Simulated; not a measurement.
NiSi (P2_13): resistivity and electron-phonon coupling

Given:

```xyz
8
Lattice="4.4679 0.0000 0.0000 0.0000 4.4679 0.0000 0.0000 0.0000 4.4679" Properties=species:S:1:pos:R:3 pbc="T T T"
Si     2.9200     0.6861     1.5479
Si     3.7818     3.7818     3.7818
Si     0.6861     1.5479     2.9200
Si     1.5479     2.9200     0.6861
Ni     1.5680     3.8019     2.8999
Ni     0.6660     0.6660     0.6660
Ni     3.8019     2.8999     1.5680
Ni     2.8999     1.5680     3.8019
```

The numbers are results of PBEsol, DFPT electron-phonon coupling, linearised Boltzmann equation (plane waves, PAW, scalar-relativistic), not measurements. Geometry: relaxed with this functional, without spin-orbit coupling.

resistivity at 300 K: 35 μΩ·cm
resistivity at 77 K: 4.8 μΩ·cm
electron-phonon coupling λ: 0.23
transport coupling λ_tr: 0.25
logarithmic mean phonon energy: 16.9 meV
Drude plasma energy: 2.8 eV
Hall coefficient at 300 K: -55 ×10⁻¹¹ m³/C

A metal at this level (no band gap). Only scattering by harmonic phonons is included (no impurities, grain boundaries, electron-electron scattering or thermal expansion). Spin-orbit coupling is left out. The self-energy correction of the phonons between q points moved λ by 3 %. Halving the electron mesh (20x20x20) moves the resistivity by up to 5 % at 300 K, the coupling by up to 3 %, and the Hall coefficient by up to about 25 %, so that its value is rough. Smearing 0.20 eV; phonons on a 3x3x3 q mesh, which this run doesn't test and which matters most at low temperature.

NiSi (P2_13) is not the form stable at room temperature and pressure; it is a metastable, high-pressure, high- or low-temperature or hypothetical form. Treated as nonmagnetic (a ferromagnetic start lost its moment, other orders weren't tried): NiSi (P2_13).
